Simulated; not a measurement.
Fe2P (P-62m, No. 189), treated with PBEsol (plane waves, PAW).

Settings: plane-wave cutoff 500 eV, 12×12×12 k mesh, Fermi–Dirac smearing 0.05 eV, spin-polarised with parallel moments, scalar-relativistic PAW data made under PBE.

Computed at the level's own relaxed cell.

Estimate the equilibrium volume per atom, lattice parameter a and c axis length that the calculation returns.


- equilibrium volume per atom = 10.66 Å³/atom
- lattice parameter a = 5.705 Å
- c axis length = 3.404 Å

The run finds no gap.

Note: the magnetic order was assumed, not searched for or taken from measurement; the volume lies 7 % below that of the published cell.

Computed values are for the static lattice.

The result took about 40 core-minutes (a rough figure).
